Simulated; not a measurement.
Surface energy of the (001) surface of NbAs in its 1x1 cell (cut with top plane Nb, bottom plane As), outermost plane spacing 0.96 Å in the ideal cut, worked from total energies, which count from the potentials' own zero.

All values below come from PBE (plane waves to 420 eV, PAW).

Set-up: 8 atoms, As4Nb4, 9.8 Å thick at the start (thin: gaps and levels are the slab's own); mesh 11x11x1; 0.1 eV smearing; dipole correction on; all atoms relaxed; held to the start's symmetry, so lower structures may exist; no spin, no spin-orbit, no U.

```tsv
quantity	value
slab, As4Nb4	-37636.2583 eV
bulk cell, As2Nb2, on the slab's in-plane mesh	-18819.5999 eV
area of one face	12.067 Å²
```

Q: What surface energy follows, as the mean over the slab's two faces?

A: the slab holds N = 2 bulk cells, so E(slab) − N·E(bulk) = 2.941 eV. Divided by 2A = 24.13 Å² this is 121.9 meV/Å², and with 1 eV/Å² = 16.02 J/m², γ = 1.95 J/m².
